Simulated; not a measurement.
# The (100) surface of rock-salt TaC, V on all Ta sites of the top plane (bottom of the slab: a bare face, its two planes held)

Level of theory: PBE (plane waves to 420 eV, PAW).

Set-up: 12 atoms, 11.1 Å thick at the start; mesh 12x12x1; 0.1 eV smearing; dipole correction on; 4 atoms held, the rest relaxed; start symmetry kept, larger cells not searched; spin-polarised, no spin-orbit, no U. The starting moment vanished. In PBE it lies 0.48 eV a 1x1 cell over the lowest computed structure of the same composition (V on all Ta sites of the second plane).

- work function of the top face = 4.37 eV
- energy released by relaxation = 0.25 eV
- magnetic moment of the cell = 0.00 μB
- cost = around 18 core-minutes (rough)
